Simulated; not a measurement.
# A worked fit of the energy against the cutoff, with one run withheld: BN (R3m, 2 atoms in the cell)

```yaml
crystal:
  lattice:
    - [0.00000, 1.79846, 1.79846]
    - [1.79846, 0.00000, 1.79846]
    - [1.79846, 1.79846, 0.00000]
  atoms:
    - { symbol: B, position: [0.00803, 0.00803, 0.00803] }
    - { symbol: N, position: [0.25000, 0.25000, 0.25000] }
```

Method: PBE (plane waves, PAW).

Base settings: basis.ecutwfc = 420 eV; kpoints.mp_grid.grid = 12 12 12; hamiltonian.xc = pbe; hamiltonian.pseudopotentials = {kind: paw} (the program's default PAW files); scf.occupations.method = fermi_dirac; scf.occupations.width = 0.02 eV.

The last step of the ladder, which sets the zero, is basis.ecutwfc = 1010 eV.

The starting cell has typed, rounded lattice constants, without a prior relaxation at this level. Its lattice was rescaled by up to half a per cent. One atom was moved a little off its site on purpose. Forces in the cell shown exceed 1 eV/Å.

An empirical form for the window shown: the miss falls exponentially with the largest wave vector, which goes as √cutoff: ln(ΔF) = a + b·√cutoff.

| basis.ecutwfc | √cutoff (√eV) | F less the last step's (meV/atom) | ln of it |
|---|---|---|---|
| 230 eV | 15.166 | 958.40 | 6.865 |
| 250 eV | 15.811 | 548.75 | 6.308 |
| 295 eV | 17.176 | 161.78 | 5.086 |
| 335 eV | 18.303 | ? | ? |
| 380 eV | 19.494 | 15.26 | 2.725 |

Q: Fit the line to the 4 rows given and predict the withheld one.

A: Means: x̄ = 16.912, ȳ = 5.2460. Σ(x − x̄)(y − ȳ) = -10.55 and Σ(x − x̄)² = 11.00, so b = -0.9591 and a = ȳ − b·x̄ = 21.466; ΔF halves for each 0.72 in √cutoff. The largest residual of the fitted rows is 0.094. At x = 18.303 the line gives 3.912, that is 50.0 meV/atom. The run gave 54.83 meV/atom, a miss of 4.83 meV/atom (9 %). The table is a window of a longer ladder. The rows were chosen because the form fits them, the withheld one included, so this shows the method and is no test of the form.

Left out of this page: 10 runs of the series outside the window shown, repeating another row's setting, or not comparable.

Keys are those of the program.
